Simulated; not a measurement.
Start of a relaxation of hcp Mg (0 0 1) on wurtzite ZnO (0 0 1) (film strained to the substrate, started from cuts of the bulks and a machine-learned relaxation; slabs Zn6O6 and Mg4, which can lie off the formulas), prepared with a machine-learned potential:

```xyz
16
Lattice="3.2795 0.0000 -0.0148 1.6397 2.8401 -0.0145 -1.8942 -0.7760 26.2050" Properties=species:S:1:pos:R:3 pbc="T T T"
Zn     1.4223     0.8177     1.5999
Zn     3.2156     1.8573     4.2591
O      1.5689     0.9064     3.5874
O      3.0715     1.7668     0.9006
Zn     1.6041     0.9268     6.9312
Zn     3.2377     1.8699     9.5691
O      1.5954     0.9218     8.9289
O      3.2398     1.8712     6.2490
Zn     1.5846     0.9151    12.2474
Zn     3.1667     1.8233    15.0095
O      1.5426     0.8867    14.2529
O      3.2223     1.8607    11.5789
Mg    -1.0925    -0.4602    17.5318
Mg     0.4793     0.4367    20.0599
Mg    -1.1307    -0.4944    22.5989
Mg     0.8822     0.6805    25.1542
```

Calculation: PBE (plane waves to 420 eV, PAW). Spin–orbit coupling is left out; the runs are not spin-polarised. Its k-point mesh 11×11×1, Fermi–Dirac width 0.05 eV.

Held fixed: cell quantities a, b, gamma; free forces relaxed under 0.04 eV/Å.

Problem. What does it relax into, and how much energy is released?

Solution. The energy falls by 0.295 eV, and the end has space group P1.

```xyz
16
Lattice="3.2795 0.0001 0.0066 1.6397 2.8401 -0.0110 -1.7247 -0.8428 25.8766" Properties=species:S:1:pos:R:3 pbc="T T T"
Zn     1.4033     0.7272     1.5536
Zn     3.0427     1.6875     4.2024
O      1.4046     0.7375     3.5376
O      3.0440     1.6701     0.8671
Zn     1.4043     0.7541     6.8558
Zn     3.0420     1.7127     9.5053
O      1.4033     0.7624     8.8531
O      3.0453     1.6974     6.1954
Zn     1.3947     0.7771    12.1565
Zn     3.0235     1.7385    14.8831
O      1.3867     0.7878    14.1609
O      3.0353     1.7203    11.5062
Mg    -0.2590    -0.1565    17.2253
Mg     1.3621     0.8062    19.8092
Mg    -0.2904    -0.1268    22.3240
Mg     1.3368     0.8302    24.7691
```
